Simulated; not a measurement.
Surface energy of the (211) surface of rock-salt ZrC in its 1x1 cell (cut with top plane C + Zr, bottom plane C + Zr), outermost plane spacing 0.96 Å in the ideal cut, worked from total energies, which count from the potentials' own zero.

All values below come from PBE (plane waves to 420 eV, PAW).

Slab: 22 atoms, C11Zr11, 9.6 Å thick at the start (thin: gaps and levels are the slab's own); k 11x5x1, smearing 0.1 eV, dipole-corrected; all atoms relaxed; start symmetry kept, larger cells not searched; no spin, no spin-orbit, no U.

```json
[
 {"quantity": "slab, C11Zr11", "value": "-48789.2743 eV"},
 {"quantity": "bulk cell, CZr, on the slab's in-plane mesh", "value": "-4436.4954 eV"},
 {"quantity": "area of one face", "value": "27.157 Å²"}
]
```

Problem. What surface energy follows, as the mean over the slab's two faces?

Solution. the slab holds N = 11 bulk cells, so E(slab) − N·E(bulk) = 12.175 eV. Divided by 2A = 54.31 Å² this is 224.2 meV/Å², and with 1 eV/Å² = 16.02 J/m², γ = 3.59 J/m².
